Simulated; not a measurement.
The parent structure is Ga (space group Cmce, No. 64; a = 4.5746 Å, b = 7.7399 Å, c = 4.5877 Å).

(Cell as relaxed with PBE.)

Levels (PAW): PBE (420 eV, no spin-orbit coupling); PBEsol (420 eV, no spin-orbit coupling).

Each level relaxes its own structure.

| base | PBE | PBEsol |
|---|---|---|
| volume per atom | 20.30 Å³ | 19.07 Å³ |
| band gap | zero | zero |

Modification: every Ga is replaced by B; the structure is relaxed again.

| quantity | PBE | PBEsol |
|---|---|---|
| shortest interatomic distance | 1.762 Å | ___ |
| band gap | zero | ___ |

### Question
Predict the PBEsol column.

### Answer

- shortest interatomic distance, PBEsol: 1.758 Å
- band gap, PBEsol: zero

PBE's shortest interatomic distance lies 0.004 Å above PBEsol's (0.2 %); the two agree on the band gap. Neither level is exact; PBEsol is the comparison here, not a measurement.

No phonon test of stability was made. As relaxed here, B is a hypothetical phase, not in the database extracts checked.
